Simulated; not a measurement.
Starting structure for the (0001) surface of Y2C in its 1x1 cell (cut with top plane Y, bottom plane Y), outermost plane spacing 3.45 Å in the ideal cut (one of several cuts of this face), with 2 Y a cell over the bulk's ratio.

```
CELL_PARAMETERS angstrom
      3.60827     0.00000     0.00000
     -1.80413     3.12485     0.00000
      0.00000     0.00000    26.00000
ATOMIC_POSITIONS crystal
  Y  0.33333 0.66667 0.31570
  Y  0.00000 0.00000 0.44822
  C  0.33333 0.66667 0.50000
  Y  0.66667 0.33333 0.55178
  Y  0.33333 0.66667 0.68430
```

The numbers are results of PBE (plane waves to 420 eV, PAW), not measurements.

Slab: 5 atoms, CY4, 9.6 Å thick at the start (thin: gaps and levels are the slab's own); k 12x12x1, smearing 0.1 eV, dipole-corrected; all atoms relaxed; held to the start's symmetry, so lower structures may exist; no spin, no spin-orbit, no U.

Question: Which atoms move most when this structure relaxes, how far, and what energy is gained?

Answer: the energy falls by 0.078 eV. Moves over a fifth of the largest (Å, atoms counted from 1):

```json
[
 {"atom": "Y1", "Δx": "0.00", "Δy": "0.00", "Δz": "0.26"},
 {"atom": "Y5", "Δx": "0.00", "Δy": "0.00", "Δz": "-0.26"}
]
```

Path of the relaxation:

```
step  E − E_final (eV)  largest force component (eV/Å)
----  ----------------  ------------------------------
1                0.078                           0.289
2                0.005                           0.115
3                0.004                           0.250
4                0.000                           0.015
5                0.000                           0.015
```
